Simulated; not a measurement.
## HfN: response to strain

Base system: HfN in the rock salt structure (space group Fm-3m, No. 225; a = 4.5482 Å; relaxed with 0.1 eV smearing). Axes: x, y, z lie along the cube axes.

Strains are applied to the cell and any free atomic positions relax.

The values are results of PBE (PAW; 420 eV plane waves; no spin-orbit coupling), not measurements.

Candidates:
(a) tensor shear ε_xy = +2.00 %
(b) tensor shear ε_xy = +1.14 %
(c) tensor shear ε_xy = +1.71 %
(d) tensor shear ε_xy = +0.57 %

Notes on the quantities. energy relative to the base: free energy F.

Task: Order them by energy relative to the base, lowest first.

Result: (d) tensor shear ε_xy = +0.57 % (+0.6 meV/atom), (b) tensor shear ε_xy = +1.14 % (+2.3 meV/atom), (c) tensor shear ε_xy = +1.71 % (+5.1 meV/atom), (a) tensor shear ε_xy = +2.00 % (+6.9 meV/atom)

Stability against distortions was not tested. The final runs are not spin-polarised. An odd electron count without spin: HfN.
